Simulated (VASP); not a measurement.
# TiC: shear stress against shear

TiC (rock salt, Fm-3m, 9.692 Å³/atom and stress up to 0.08 GPa in the relaxed cell, cube axes along x, y and z) under an engineering shear γ in the xy plane. LDA in VASP (plane waves, PAW), 600 eV, 18×18×18 Γ-centred mesh, Methfessel-Paxton smearing 0.10 eV; ions are relaxed, or left where forces stay under 0.02 eV/Å, within the symmetry of each cell. Stress is positive for a compressed cell.

Here s stands for strain and y for shear stress.

| strain (%) | shear stress (GPa) |
|---|---|
| 0.00 | 0.00 |
| 0.50 | -0.86 |
| 1.00 | -1.72 |
| 1.50 | -2.59 |
| 3.00 | ? |

Question: Using a straight line, estimate the missing y at s = 3.00 from the other rows, showing the fit.

Answer: Means: s 0.75000, y -1.292. About the means, the sum of products is -2.1575 and the sum of squares of s is 1.2500; the slope is their ratio. Least squares gives y = 0.002 - 1.7260·s. Residuals (row less fit): -0.002, 0.001, 0.004, -0.003; standard error 0.004 (degrees of freedom: 2). The slope gives the elastic constant C44 = about 170 GPa. At the withheld row, y = 0.002 - 1.7260 × 3.0 = -5.176 GPa. The calculation gives -5.23 GPa, 0.054 GPa below the prediction (1.0 % of the range of y in the table). The row lies outside the fitted rows, so this is an extrapolation. The scatter of the fitted rows lies at the last printed digit.

A polynomial of degree 3 through the 6 other runs of the series gives -5.22 there, so most of the miss is curvature that the fit leaves out. In a metal these values are sensitive to mesh and smearing; energies are taken to zero smearing, stresses follow the free energy. The runs aren't spin-polarised. Rows are the converged runs of the series near zero and its far end; series whose fitted rows scatter by over a few per cent of the range, as at a crossing or softening among them, aren't shown in this form, nor equations of state whose B0' disagrees with the runs' pressures. Most that stay on the fit to the last digits aren't either.
